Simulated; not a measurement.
Input and output of a self-consistent single point for a (001) slab of Re (cut from a parent of space group no. 194; 4 atoms in the cell) (unnamed code).

Method of the run: PBE (plane waves, PAW; the unnamed code).

```
Re
1.0
    2.74620     0.00000     0.00000
   -1.37310     2.37828     0.00000
    0.00000     0.00000    20.65661
Re
4
Cartesian
  1.37310   0.79276   9.21890
  0.00000   1.58552   7.00001
  1.37310   0.79276  13.65660
  0.00000   1.58552  11.43771
```

Reference input (self-consistent single point, DFT, PBE, plane waves, default PAW files): basis.ecutwfc = 420 eV; kpoints.mp_grid.grid = 13 13 1; hamiltonian.xc = pbe; hamiltonian.pseudopotentials = {kind: paw} (the program's default PAW files); scf.occupations.method = gaussian; scf.occupations.width = 0.1 eV. This run's input differs from it in these lines:

Unnamed-code input:
```diff
@@ -15,3 +15,3 @@
   mp_grid:
-    grid: [13, 13, 1]
+    grid: [26, 26, 1]
 hamiltonian:
```

Log, with long lists cut:

```
SCF iter   1: F=—  HF=-43470.056326 eV  |F-HF|=—  |Δ(HF+E_count)|=         —  Δρ=7.74e-3  dr2=4.98e-1  ethr=1.77e-3  ⟨swp⟩=7.8  Hψ=12168  notcnv=0
all-band conjugate gradients solve this SCF's bands
preconditioner: auto → LDOS
SCF iter   2: F=—  HF=-43470.047955 eV  |F-HF|=—  |Δ(HF+E_count)|=   8.37e-3  Δρ=4.12e-3  dr2=1.95e-1  ethr=8.31e-4  ⟨swp⟩=2.1  Hψ=3928  notcnv=0  defer=103
   [... lines left out ...]
SCF iter   5: F=—  HF=-43470.035105 eV  |F-HF|=—  |Δ(HF+E_count)|=   5.70e-5  Δρ=9.46e-5  dr2=4.60e-5  ethr=3.20e-7  ⟨swp⟩=2.6  Hψ=4149  notcnv=0  defer=103
SCF iter   6: F=—  HF=-43470.035112 eV  |F-HF|=—  |Δ(HF+E_count)|=   6.17e-6  Δρ=2.90e-5  dr2=1.21e-6  ethr=7.66e-8  ⟨swp⟩=2.2  Hψ=3485  notcnv=0  defer=37
SCF iter   7: F=—  HF=-43470.035113 eV  |F-HF|=—  |Δ(HF+E_count)|=   1.23e-6  Δρ=8.38e-6  dr2=1.24e-7  ethr=1.67e-10  ⟨swp⟩=12.5  Hψ=13671  notcnv=0
SCF iter   8: F=-43470.035113 eV  HF=-43470.035113 eV  |F-HF|=4.29e-10  |Δ(HF+E_count)|=   1.56e-7  Δρ=1.67e-6  dr2=3.98e-9  ethr=1.67e-10  ⟨swp⟩=5.1  Hψ=9004  notcnv=0
SCF 1 converged in 8 iterations: F = -43470.035113 eV  dr2 = 3.98e-9
Free energy (F): -43470.035113 eV
Internal energy: -43470.018370 eV  (E = F + TS)
E sigma→0 (E₀):  -43470.026741 eV
Entropy (-TS):   -0.016743 eV (-4.186 meV/atom)
Fermi energy:    7.704976 eV
--- Forces (eV/Å), atoms counted from 1 ---
  atom   1  Re    -0.00000000    -0.00000000    -1.66127156
  atom   2  Re     0.00000000     0.00000000     0.89382447
  atom   3  Re    -0.00000000    -0.00000000    -0.89382447
  atom   4  Re     0.00000000     0.00000000     1.66127156
--- Stress (GPa, compression-positive) ---
       -0.941234       0.000000      -0.000000
       -0.000000      -0.941234      -0.000000
       -0.000000       0.000000      -2.689112
  P = ⅓ Tr σ = -1.5239 GPa (-15.239 kbar)
  The stress holds the Pulay correction. Without it, at fixed plane waves, as pw.x and ABINIT print it: P = -1.5961 GPa
```

The run converged in 8 iterations. Against the reference run the free energy goes up by 1.7 meV/atom and the largest force goes from 1.675 to 1.661 eV/Å.

The starting cell has typed, rounded lattice constants, without a prior relaxation at this level. The slab is cut from that crystal, and its faces are unrelaxed. Its lattice was rescaled by up to half a per cent. Spin-orbit coupling is off. Spin polarisation is off. Forces in this geometry exceed 1 eV/Å.
